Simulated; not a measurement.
Results of G0W0@HSE06 (plane waves, hard PAW, contour deformation) for antifluorite Rb2S.

The same calculation (at the measured cell, 37.305 Å³/atom) with different numerical settings; throughout: k mesh 2×2×2:

```json
[
 {"run": "1", "response cutoff (eV)": "100", "empty bands": "467", "quasiparticle gap on the mesh (eV)": "4.002", "quasiparticle gap at Γ (eV)": "4.475"},
 {"run": "2", "response cutoff (eV)": "150", "empty bands": "858", "quasiparticle gap on the mesh (eV)": "4.090", "quasiparticle gap at Γ (eV)": "4.549"},
 {"run": "3", "response cutoff (eV)": "200", "empty bands": "1320", "quasiparticle gap on the mesh (eV)": "4.131", "quasiparticle gap at Γ (eV)": "4.581"},
 {"run": "4", "response cutoff (eV)": "250", "empty bands": "1845", "quasiparticle gap on the mesh (eV)": "4.151", "quasiparticle gap at Γ (eV)": "4.597"},
 {"run": "5", "response cutoff (eV)": "300", "empty bands": "2426", "quasiparticle gap on the mesh (eV)": "4.163", "quasiparticle gap at Γ (eV)": "4.607"}
]
```

In the column quasiparticle gap on the mesh (eV) the first row differs from the last by -0.161 and the next to last by -0.012.

The last row is no converged limit: other settings stay fixed.

Spin–orbit coupling is not included.

Note: GW on a hybrid start was not checked against another program.
